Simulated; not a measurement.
Take SnO (space group P4/nmm, No. 129; a = 3.769 Å, c = 4.557 Å; layered, stacked along the Cartesian z axis; relaxed with 0.1 eV smearing) as the base. Axes: x, y, z lie along a, b, c of the conventional cell.

All numbers come from an electronic-structure code, PBEsol-D3(BJ), PAW, cutoff 420 eV, no spin-orbit coupling.

Before the change:

- Shortest interatomic distance: 2.211 Å
- Pressure: 0.0 GPa

Now apply this change: tensile biaxial strain of 1.20 % in the plane normal to [001], as in epitaxy on a mismatched substrate; the out-of-plane cell vector and the atoms relax.

Estimate the effect on the shortest interatomic distance.

The shortest interatomic distance rises by 0.011 Å to 2.222 Å.

Predict the new out-of-plane strain.

The out-of-plane strain is -0.80 %.

What happens to the pressure?

The pressure (mean of the normal stresses, compression positive) goes from zero to -1.4 GPa.

Whether these cells are dynamically stable was not tested. All final runs are without spin polarisation.
